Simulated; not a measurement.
A geometry from early in the relaxation of the (111)A surface of zinc-blende GaP, from a spin-polarised start, Ga-terminated, 2x2 with 3 OH on 4 top atoms (bottom of the slab: 3 H on 4 bottom sites).

Host crystal: zinc-blende GaP, with a band gap (PBE, scalar-relativistic without spin-orbit coupling).

```
CELL_PARAMETERS angstrom
      7.78845     0.00000     0.00000
     -3.89423     6.74500     0.00000
      0.00000     0.00000    30.50000
ATOMIC_POSITIONS crystal
  P  0.00197 0.99813 0.31743
  P  0.49630 0.99814 0.31750
  P  0.00198 0.50382 0.31743
  P  0.50017 0.50007 0.30524
  Ga 0.34440 0.18884 0.33958
  Ga 0.83354 0.16676 0.33988
  Ga 0.34441 0.65555 0.33958
  Ga 0.81141 0.65570 0.33965
  P  0.33333 0.16667 0.41812
  P  0.83333 0.16667 0.41812
  P  0.33333 0.66667 0.41812
  P  0.83333 0.66667 0.41812
  Ga 0.16667 0.33333 0.44418
  Ga 0.66667 0.33333 0.44418
  Ga 0.16667 0.83333 0.44418
  Ga 0.66667 0.83333 0.44418
  P  0.16749 0.33386 0.52284
  P  0.66844 0.33341 0.52238
  P  0.16921 0.83439 0.52256
  P  0.66843 0.83482 0.52240
  Ga 0.00155 0.99941 0.54869
  Ga 0.50226 0.00107 0.54960
  Ga 0.00121 0.50191 0.54893
  Ga 0.50301 0.50136 0.54824
  P  0.00810 0.00815 0.62768
  P  0.50414 0.00012 0.62698
  P  0.00692 0.49679 0.62797
  P  0.49588 0.49629 0.62706
  Ga 0.34074 0.16325 0.65536
  Ga 0.83026 0.16241 0.65554
  Ga 0.33980 0.67207 0.65542
  Ga 0.83675 0.66710 0.63975
  H  0.99882 0.00123 0.27062
  H  0.50252 0.00126 0.27068
  H  0.99882 0.49756 0.27062
  O  0.32730 0.17521 0.71466
  H  0.42351 0.15056 0.73006
  O  0.81199 0.14875 0.71491
  H  0.93898 0.18472 0.72967
  O  0.31723 0.66208 0.71458
  H  0.42832 0.66849 0.73054
```

Set-up: 41 atoms, 14.2 Å thick at the start with caps and adatoms; mesh 3x3x1; 0.025 eV smearing; dipole correction on; one frame; no symmetry held; spin-polarised from one start with parallel moments (other orders not tried), no spin-orbit, no U.

Question: Which of the free atoms feel forces over three tenths of the largest in PBE, and what are they? Held atoms (counted from 1): 9, 10, 11, 12, 13, 14, 15, 16.

Answer: 

```
atom  Fx (eV/Å)     Fy     Fz
----  ---------  -----  -----
H39       -0.70  -0.12  -0.44
O38        0.60   0.11   0.51
H37       -0.34   0.00  -0.27
O36        0.26  -0.02   0.30
```
